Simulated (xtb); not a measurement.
xtb 6.7.1, GFN2-xTB: tetrakis(dimethylamino)diboron cation (CN(C)B(B(N(C)C)N(C)C)N(C)C), charge +1, multiplicity 2, 38 atoms. The geometry is a generated start, not checked to be a minimum at this level.

```yaml
run_flags: --grad
method: GFN2-xTB
"--acc": 1 (default)
"--etemp (K)": 300 (default)
basis_functions: 80
valence_electrons: 81
```

Charge 1 and multiplicity 2 are set for this test and not shown to be the ground state. GFN-xTB has no spin term: --uhf 1 sets the occupations alone.

One run each on 1 thread. Values of broydamp tried: 0.02, 0.05, 0.1, 0.2, 0.4 (default), 0.6, 0.8, 1.

Task: Predict the course of the SCC iterations along this series.

Result: Fewest SCC iterations, within one of each other: 0.4 (default) with 14, 0.6 with 15. The count rises to 24 at 0.02. All converge to one solution.

```csv
broydamp,SCC iterations,end
0.02,24,same solution
0.05,18,same solution
0.1,16,same solution
0.2,16,same solution
0.4 (default),14,same solution
0.6,15,same solution
0.8,17,same solution
1,19,same solution
```
